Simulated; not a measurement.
**Pd: stress against strain**

Pd (fcc, Fm-3m, 15.355 Å³/atom at rest, cube axes along x, y and z) under a strain ε along a cube axis (axis z), the other axes held. PBE in a plane-wave DFT program (PAW, default set), 420 eV, 29×29×29 Γ-centred mesh, Fermi-Dirac smearing 0.10 eV; ions are relaxed within the symmetry of each cell. Stress is positive for a compressed cell.

Here s stands for strain and y for stress zz.

| strain (%) | stress zz (GPa) |
|---|---|
| -1.50 | 3.17 |
| -1.00 | 2.08 |
| -0.50 | 1.02 |
| 0.00 | 0.00 |
| 0.50 | -1.00 |
| 1.00 | -1.96 |
| 1.50 | -2.89 |
| 3.00 | ? |

Question: Fit y against s with a straight line, and predict the withheld value at s = 3.00.

Answer: Means: s 0, y 0.060. About the means, the sum of products is -14.140 and the sum of squares of s is 7.0000; the slope is their ratio. Least squares gives y = 0.060 - 2.0200·s. Residuals (row less fit): 0.080, 0.000, -0.050, -0.060, -0.050, 0.000, 0.080; standard error 0.065 (degrees of freedom: 5). The slope gives the elastic constant C11 = 202 ± 2 GPa. At the withheld row, y = 0.060 - 2.0200 × 3.0 = -6.000 GPa. The calculation gives -5.51 GPa, 0.490 GPa above the prediction (5.6 % of the range of y in the table). The row lies outside the fitted rows, so this is an extrapolation. From the scatter of the fitted rows alone, a prediction at this place has a standard error of 0.102 GPa, so the miss is 4.8 times that.

One order more, fitted to all 13 runs of the series, follows each within 0.01, so the miss is the next term of a smooth law. In a metal these values are sensitive to mesh and smearing; energies are taken to zero smearing, stresses follow the free energy. Rows are the converged runs of the series near zero and its far end; series whose fitted rows scatter by over a few per cent of the range, as at a crossing or softening among them, aren't shown in this form. Most that stay on the fit to the last digits aren't either.
